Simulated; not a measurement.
SnS, thickness series

Take SnS in the GeS type structure (space group Pnma, No. 62) as the base.

```yaml
crystal:
  lattice:
    - [10.91161, 0.00000, 0.00000]
    - [0.00000, 3.95337, 0.00000]
    - [0.00000, 0.00000, 4.11206]
  atoms:
    - { symbol: Sn, position: [0.61722, 0.75000, 0.59282] }
    - { symbol: Sn, position: [0.88278, 0.25000, 0.09282] }
    - { symbol: Sn, position: [0.38278, 0.25000, 0.40718] }
    - { symbol: Sn, position: [0.11722, 0.75000, 0.90718] }
    - { symbol: S, position: [0.35513, 0.75000, 0.97618] }
    - { symbol: S, position: [0.14487, 0.25000, 0.47618] }
    - { symbol: S, position: [0.64487, 0.25000, 0.02382] }
    - { symbol: S, position: [0.85513, 0.75000, 0.52382] }
```

Free-standing slabs (4 atom(s) a layer) normal to the stacking axis with 15 Å of vacuum; in-plane cell relaxed.

Method: PBEsol-D3(BJ), without spin-orbit coupling.

| change | gap character | band gap | smallest direct gap |
|---|---|---|---|
| base | – | 0.30 eV | 0.79 eV |
| 1 layer | indirect, k = (0, 3/8, 0) in the run's primitive reciprocal basis → Γ | 1.22 eV | 1.32 eV |
| 3 layers | indirect, Γ–Z (83 % along) → Γ | 0.64 eV | 0.85 eV |
| 4 layers | indirect, Y₂–Γ (17 % along) → Γ | 0.55 eV | 0.79 eV |

Gaps are Kohn–Sham eigenvalue differences; semilocal functionals usually give less than the measured gap. Stability against distortions was not tested. k-point labels follow each cell's own Brillouin zone.
